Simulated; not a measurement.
# Short convergence ladders for Ge₂W (I4/mmm, 3 atoms in the cell)

```xyz
3
Lattice="-1.6706 1.6706 4.1092 1.6706 -1.6706 4.1092 1.6706 1.6706 -4.1092" Properties=species:S:1:pos:R:3 pbc="T T T"
Ge     0.0000     0.0000     2.7745
Ge     0.0000     0.0000     5.4440
W      0.0000     0.0000     0.0000
```

Base method: LDA (PW92), default PAW files made with PBE (plane waves).

Base settings: basis.ecutwfc = 420 eV; kpoints.mp_grid.grid = 14 14 14; hamiltonian.xc = lda; hamiltonian.pseudopotentials = {kind: paw} (the program's default PAW files); scf.occupations.method = gaussian; scf.occupations.width = 0.1 eV.

Core times come from one kind of shared machine, to one figure; runs under 30 s give none.

**Zone-centre phonons against the cutoff**

In this ladder: phonons.method = dfpt.

The mesh stays at the base's, so the ladder's end is converged at best in this setting alone.

Frequencies are those of the unrelaxed cell, without the LO-TO term of polar crystals.

Only quantities that move along the ladder and can be compared are tabulated.

```csv
basis.ecutwfc,highest zone-centre frequency (cm⁻¹),lowest optical frequency (cm⁻¹),core time / last (rough)
210 eV,288.0,136.2,0.3
250 eV,231.2,139.3,0.6
295 eV,256.1,153.1,0.9
420 eV,254.6,151.1,0.8
505 eV,254.6,151.1,1
```

Coarsest basis.ecutwfc that holds the lowest optical frequency within 10 cm⁻¹ of the last step, with all finer ones: 295 eV; the step before is off by 12 cm⁻¹.

Coarsest basis.ecutwfc that holds the highest zone-centre frequency within 1 cm⁻¹ of the last step, with all finer ones: 420 eV; the step before is off by 1.5 cm⁻¹.

**Zone-centre phonons against the mesh**

In this ladder: phonons.method = dfpt.

Frequencies are those of the unrelaxed cell, without the LO-TO term of polar crystals.

Only quantities that move along the ladder and can be compared are tabulated.

```tsv
kpoints.mp_grid.grid	highest zone-centre frequency (cm⁻¹)	lowest optical frequency (cm⁻¹)	core time / last (rough)
4 4 4	260.2	152.2	–
5 5 5	262.1	149.8	–
6 6 6	263.9	154.0	0.06
9 9 9	249.6	152.3	0.1
13 13 13	257.6	151.2	0.3
16 16 16	258.4	151.2	1
```

Coarsest kpoints.mp_grid.grid that holds the lowest optical frequency within 2 cm⁻¹ of the last step, with all finer ones: 9 9 9, at about 0.1 of the last step's time; the step before is off by 2.8 cm⁻¹.

Coarsest kpoints.mp_grid.grid that holds the highest zone-centre frequency within 5 cm⁻¹ of the last step, with all finer ones: 13 13 13, at about 0.3 of the last step's time; the step before is off by 8.9 cm⁻¹.

**The force threshold of a relaxation**

On Ge₂W (I4mm, 3 atoms in the cell): one atom moved by 0.15 angstrom.

In this ladder: relax = atoms.

The mesh stays at the base's, so the ladder's end is converged at best in this setting alone.

Only quantities that move along the ladder and can be compared are tabulated.

```tsv
relax.f_tol	free energy less the last step's (meV/atom)	largest force left (eV/Å)	relaxation steps	core time / last (rough)
0.2 eV/Å	0.35	0.1475	3	1
0.1 eV/Å	0.00	0.0059	3	1
0.05 eV/Å	0.00	0.0059	3	0.9
0.02 eV/Å	0.00	0.0059	4	1.0
0.005 eV/Å	0.00	0.0000	5	2
0.001 eV/Å	0.00	0.0001	6	1
```

Coarsest relax.f_tol that holds the largest force left within 0.005 eV/Å of the last step, with all finer ones: 0.005 eV/Å; the step before is off by 0.0058 eV/Å.

Coarsest relax.f_tol that holds the free energy within 0.1 meV/atom of the last step, with all finer ones: 0.1 eV/Å; the step before is off by 0.35 meV/atom.

On the base run: the starting cell comes from a database of computed structures (which also holds hypothetical and non-ambient phases and stackings), without a prior relaxation at this level. Its lattice was rescaled by up to half a per cent. Spin polarisation is off. In the base run, with a pressure of about -8 GPa the cell is away from its equilibrium volume at this level.

Keys are those of the program.
